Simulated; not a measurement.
A run: MoP with a change (uniaxial strain ε_yy = +2.36 %); Kohn–Sham DFT with the PBE functional, run with PAW and 420 eV plane waves, spin-orbit coupling left out.

Input:

Input:
```yaml
crystal:
  lattice:
    - [3.2422068636, 0, 0]
    - [-1.6211034318, 2.874098379, 0]
    - [0, 0, 3.1941755888]
  atoms:
    - { symbol: Mo, position: [0, 0, 0] }
    - { symbol: P, position: [0.6666666667, 0.3333333333, 0.5] }
basis: { ecutwfc: 420, ecutrho_ratio: 4, xc_grid: 2, fft_grid_basis: typed }
kpoints: { mp_grid: { grid: [20, 20, 18] } }
hamiltonian:
  xc: pbe
  dispersion: none
  pseudopotentials: { kind: paw }
scf: { occupations: { method: fermi_dirac, width: 0.1 }, convergence: { dr2_threshold: 0.0000000002 } }
relax: { f_tol: 0.005, max_steps: 50 }
output: { forces: true, stress: true }
checkpoint: { write: state.ck, write_every: 1000 }
```

Output (explanatory and most iteration lines left out):

```
Relaxation: its limit of steps is 50 (relax.max_steps)
Pseudopotential: Mo, paw, valence charge 14
Pseudopotential: P, paw, valence charge 5
Crystal: 2 atoms, lattice volume = 29.765 Å³
Basis set: ecut = 420 eV, 591 PW (Γ), exchange–correlation on 48×48×48 points (8 copies of the dense FFT grid, shifted against one another)
Bands: 14, of which v1, the nominal top of the filled ones, is band 10 counted from 1 (9 counted from 0)
Symmetry: 4 space group operations
Space group: Amm2 (ITA 38), of the structure as read, at distance tolerance 3.1e-5 Å
k-points: 1110 of 7200 (time reversal used)
Functional: x = pbe(κ = 0.804, μ = 0.2195149727645171), c = pbe(β = 0.06672455060314922)
SCF iter   1: F=—  HF=-5713.062233 eV  |F-HF|=—  |Δ(HF+E_count)|=         —  Δρ=6.66e-3  dr2=5.40e-3  ethr=1.77e-3  ⟨swp⟩=5.1  Hψ=91665  notcnv=0
SCF iter   2: F=—  HF=-5713.063360 eV  |F-HF|=—  |Δ(HF+E_count)|=   1.13e-3  Δρ=3.91e-3  dr2=2.18e-3  ethr=2.84e-5  ⟨swp⟩=1.1  Hψ=24607  notcnv=0
SCF 1 converged in 7 iterations: F = -5713.064009 eV  dr2 = 1.23e-10
relax step   1: F+E_penalty+E_count = -5713.06400918 eV  Δ(F+E_penalty+E_count) = +0.000e0 eV  max|allowed force component| = 1.447e-1 eV/Å  Δτ_max = 0.0000 Å  (7 SCF iters, accepted)
Crystal: 2 atoms, lattice volume = 29.765 Å³
SCF iter   1: F=—  HF=-5713.064851 eV  |F-HF|=—  |Δ(HF+E_count)|=         —  Δρ=6.83e-4  dr2=8.57e-5  ethr=4.05e-7  ⟨swp⟩=2.0  Hψ=64407  notcnv=0
SCF iter   2: F=—  HF=-5713.064831 eV  |F-HF|=—  |Δ(HF+E_count)|=   2.05e-5  Δρ=2.99e-4  dr2=1.03e-5  ethr=4.05e-7  ⟨swp⟩=2.5  Hψ=22158  notcnv=0
SCF 2 converged in 6 iterations: F = -5713.064830 eV  dr2 = 9.25e-12
relax step   2: F+E_penalty+E_count = -5713.06483039 eV  Δ(F+E_penalty+E_count) = -8.212e-4 eV  max|allowed force component| = 1.359e-2 eV/Å  Δτ_max = 0.0052 Å  (6 SCF iters, accepted)
Crystal: 2 atoms, lattice volume = 29.765 Å³
SCF iter   1: F=—  HF=-5713.064838 eV  |F-HF|=—  |Δ(HF+E_count)|=         —  Δρ=7.23e-5  dr2=9.58e-7  ethr=5.02e-8  ⟨swp⟩=2.4  Hψ=43090  notcnv=0
SCF iter   2: F=—  HF=-5713.064838 eV  |F-HF|=—  |Δ(HF+E_count)|=   1.43e-7  Δρ=3.17e-5  dr2=1.17e-7  ethr=5.04e-9  ⟨swp⟩=1.0  Hψ=24420  notcnv=0
SCF 3 converged in 6 iterations: F = -5713.064838 eV  dr2 = 1.73e-13
relax step   3: F+E_penalty+E_count = -5713.06483763 eV  Δ(F+E_penalty+E_count) = -7.241e-6 eV  max|allowed force component| = 3.432e-4 eV/Å  Δτ_max = 0.0005 Å  (6 SCF iters, accepted)
SCF converged after 6 iterations
Free energy (F): -5713.064838 eV
Internal energy: -5713.036320 eV  (E = F + TS)
E sigma→0 (E₀):  -5713.050579 eV
Entropy (-TS):   -0.028517 eV (-14.259 meV/atom)
Fermi energy:    16.510758 eV
--- Forces (eV/Å), atoms counted from 1 ---
  atom   1  Mo     0.00000000     0.00034305     0.00000000
  atom   2  P      0.00000000    -0.00034329     0.00000000
--- Stress (GPa, compression-positive) ---
       -2.578197       0.000000      -0.000000
        0.000000      -7.464137       0.000000
       -0.000000       0.000000      -3.371609
  P = ⅓ Tr σ = -4.4713 GPa (-44.713 kbar)
--- Relaxed structure (3 steps of the walk, 3 accepted, 0 SCFs on fresh bases) ---
  atoms:
    - { symbol: Mo, position: [-0.0009961798813385486, -0.0019923597626770413, 2.513473032987617e-35] }
    - { symbol: P, position: [0.6676628465313386, 0.3353256930626771, 0.5000000000000001] }
```

Whether these cells are dynamically stable was not tested. The final runs are not spin-polarised. The cell was made from MoP (space group P-6m2, No. 187) by this change: uniaxial strain ε_yy = +2.36 %.
